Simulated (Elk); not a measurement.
## Several settings converged on Sn (Im-3m, 1 atom in the cell)

```
Sn
1.0
   -1.88897     1.88897     1.88897
    1.88897    -1.88897     1.88897
    1.88897     1.88897    -1.88897
Sn
1
Cartesian
  0.00000   0.00000   0.00000
```

Base method: Elk with LDA (PW92), all-electron FP-LAPW, Elk's shipped species files, APW+lo basis with extra local orbitals.

Base settings: xctype = 3; rgkmax = 8; stype = 3; swidth = 0.00367493 Ha; ngridk = 12 12 12; gmaxvr = 14 1/bohr; nxlo = 2; lorbcnd = true; lmaxi = 2.

**The width of Fermi-Dirac smearing**

In this ladder: ngridk = 20 20 20.

Narrow widths need finer meshes than wide ones, so the last steps can hold mesh noise.

Only quantities that move along the ladder and can be compared are tabulated; forces on the single atom vanish by symmetry.

| swidth | free energy less the last step's (meV/atom) | energy extrapolated to zero width less the last step's (meV/atom) |
|---|---|---|
| 0.0367493 Ha | -920.13 | -21.30 |
| 0.0183747 Ha | -228.27 | -3.62 |
| 0.0110248 Ha | -77.10 | -1.43 |
| 0.00734986 Ha | -29.26 | -0.87 |
| 0.00367493 Ha | 0.00 | 0.00 |

State of the energy extrapolated to zero width at the end of the ladder: still drifting one way, by 1.4 meV/atom over the last two steps, so the last step is no safe reference.

Widest swidth that holds the free energy within 5 meV/atom: not settled: the last two steps still differ by 29 meV/atom, over half the tolerance, so the ladder does not show it.

The extrapolation to zero width removes most of the smearing's effect on the energy.

**The width of Methfessel-Paxton smearing**

In this ladder: stype = 1; ngridk = 20 20 20.

Narrow widths need finer meshes than wide ones, so the last steps can hold mesh noise.

Only quantities that move along the ladder and can be compared are tabulated.

```csv
swidth,total energy (no entropy term) less the last step's (meV/atom)
0.0367493 Ha,1.12
0.0183747 Ha,-1.74
0.0110248 Ha,-0.01
0.00734986 Ha,0.35
0.00367493 Ha,-0.05
0.00183747 Ha,0.00
```

Widest swidth that holds the total energy (no entropy term) within 0.5 meV/atom of the last step, with all finer ones: 0.0110248 Ha; the step before is off by 1.7 meV/atom.

On the base run: body-centred cubic tin is a high-pressure phase, not the stable form at ambient conditions. The starting cell comes from a database of computed structures (which also holds hypothetical and non-ambient phases and stackings), without a prior relaxation at this level. Its lattice was rescaled by up to half a per cent. Values depend on the basis (sphere radii, cutoffs, local orbitals), which need not be converged.

Left out of this page: 4 runs of the series outside the window shown, repeating another row's setting, or not comparable.
